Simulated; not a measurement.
# BN, response to strain

The reference is BN in the wurtzite structure (space group P6_3mc, No. 186).

```
CELL_PARAMETERS angstrom
      2.54100     0.00000     0.00000
     -1.27050     2.20057     0.00000
      0.00000     0.00000     4.20330
ATOMIC_POSITIONS crystal
  B  0.33333 0.66667 0.00027
  B  0.66667 0.33333 0.50027
  N  0.33333 0.66667 0.37473
  N  0.66667 0.33333 0.87473
```

Cartesian axes are those of the cell as printed.

Strains are applied to the cell and any free atomic positions relax; under biaxial strain the out-of-plane vector relaxes too.

Level of theory: Kohn–Sham DFT with the PBEsol functional, run with PAW and 420 eV plane waves, scalar-relativistic without spin-orbit coupling.

| biaxial strain, plane normal [001], relaxed out of plane (%) | out-of-plane strain (%) |
|---|---|
| -3 | 0.36 |
| -2.4 | 0.29 |
| -1.8 | 0.21 |
| -1.2 | 0.14 |
| -0.6 | ? |
| 0 | 0.00 |

### Question
Fit ε⊥ = −νε + γε² (strains in %) to the rows shown and predict the withheld row.

### Answer
Least squares on the printed values gives ν = 0.11 (the biaxial Poisson response) and γ = 0.002 (largest residual 0.00 %); this predicts 0.07 %, and the run gives 0.07 %, in agreement.

No phonon test of stability was made.
